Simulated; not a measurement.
## LiAlO2 (R-3m, No. 166, 4 atoms in the cell; start mp-8001; another space group than a measured phase of this formula)

Computed with r²SCAN+rVV10 (plane waves, PAW).

Run with plane-wave cutoff 560 eV, 14×14×14 k mesh, Fermi–Dirac smearing 0.01 eV, scalar-relativistic PAW data made under PBE.

Cell (relaxed at this level):

```cif
data_Al3Li3O6
_chemical_formula_sum 'Li3 Al3 O6'
_space_group_name_H-M_alt 'R-3m :H'
_space_group_IT_number 166
_space_group_name_Hall '-R 3 2"'
_cell_length_a 2.79102
_cell_length_b 2.79102
_cell_length_c 14.09875
_cell_angle_alpha 90.000
_cell_angle_beta 90.000
_cell_angle_gamma 120.000
loop_
_atom_site_label
_atom_site_type_symbol
_atom_site_symmetry_multiplicity
_atom_site_Wyckoff_symbol
_atom_site_fract_x
_atom_site_fract_y
_atom_site_fract_z
_atom_site_occupancy
Li1 Li 3 a 0.00000 0.00000 0.00000 1
Al1 Al 3 b 0.00000 0.00000 0.50000 1
O1 O 6 c 0.00000 0.00000 0.23877 1
```
(The calculation used a cell of 4 atoms; values per cell refer to that cell.)

- band gap = 7.51 eV (indirect)
- smallest direct gap on the k points sampled = 7.65 eV

A start named mp-… is a Materials Project structure, which need not be a measured phase.
